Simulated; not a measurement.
Fluorite HgF2 was calculated with LDA (PAW).

Numerical settings: plane-wave cutoff 500 eV, 12×12×12 k mesh, gaussian smearing 0.02 eV, scalar-relativistic PAW data made under PBE.

Computed at the level's own relaxed cell.

Task: Give the computed equilibrium volume per atom, equilibrium lattice constant a and band gap.

Result: 
equilibrium volume per atom: 13.51 Å³/atom
equilibrium lattice constant a: 5.453 Å
band gap: 0.69 eV (on the SCF k mesh)

Spin–orbit coupling is not included.

The program is a quantum-chemistry and plane-wave code.
